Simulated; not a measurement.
Mg on wurtzite AlN(10-10)

Surface: wurtzite AlN(10-10), 3x2 cell, 3 double layers, lowest double layer fixed; cell 9.3 x 10.0 Å; about 6 Å thick over the host's atoms, 24 atoms held. These are PBE-D3(BJ) (plane waves to 420 eV, PAW) values and carry that method's errors. k mesh 1 x 1 x 1. The slab states were run without spin polarisation. Results hold for this slab, coverage and mesh. The single k-point is too coarse for firm barriers: a denser mesh gives 0.42 eV for hop 1 (its end at +0.20 eV) and 0.16 eV for hop 2. Each barrier is the saddle point's height over the relaxed start (climbing-image NEB, finished by a saddle search where needed); no vibrational corrections are included. The program's default check of the saddle order raised no doubt, which doesn't prove first order. The ends were relaxed from one prepared geometry each.

1. Mg adatom hops from its lowest site to the site near off-top between AlN: the path's top lies 0.29 eV over the relaxed start, and the relaxed end lies at +0.14 eV.
2. Mg adatom hops by one surface period along a (3.1 Å): the path's top lies 0.12 eV over the relaxed start, and the end is equivalent to the start, at 0.00 eV.

A negative sign marks an exothermic change. Adsorption energies are against the free molecule and the surface state that the step starts from.
